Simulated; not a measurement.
Structures of equal composition on the (110) surface of germanium: Si on all surface atoms, Cl on every dangling bond; Si on all atoms bonded under the surface atoms, Cl on every dangling bond. The slabs share one bottom face, and each structure is named by its start. These are constructed structures in small cells; real faces may alloy, dewet or reconstruct in larger ones, and not all known structures of the face are among them. Slabs of about 15 Å, Fermi-Dirac smearing of 0.025 eV. Bottom of the slabs: built like the top, H on every dangling bond, free. Relaxed from the named starts with such symmetry as they have, on meshes of like density; energies extrapolated to zero smearing; spin only where a row says so; no spin-orbit coupling, no U. Brackets mark spin-polarised runs, whose order is one that fits the cell. Where a second, spin-polarised start was run, the lower counts.

Calculation: PBE (plane waves to 420 eV, PAW).

Task: Put the candidates in order of energy per 1x1 cell, lowest first, for PBE.

Result: Si on all surface atoms, Cl on every dangling bond (0.000 eV), Si on all atoms bonded under the surface atoms, Cl on every dangling bond (0.736 eV)
